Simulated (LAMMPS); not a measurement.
Consider a symmetric tilt boundary about [111] in Al (fcc), boundary plane (21-3) of one grain on (12-3) of the other (0 K).

Method: classical force field (static), pair style eam/alloy, file AlCu.eam.alloy; code LAMMPS.

Starting crystal:

```
Al
1.0
    4.04976     0.00000     0.00000
    0.00000     4.04976     0.00000
    0.00000     0.00000     4.04976
Al
4
Direct
  0.00000   0.00000   0.00000
  0.00000   0.50000   0.50000
  0.50000   0.00000   0.50000
  0.50000   0.50000   0.00000
```

### Question
What does the simulation give for the boundary energy (lowest found), the excess volume?

### Answer
boundary energy (lowest found): 0.399 J/m²; excess volume: 0.29 Å.
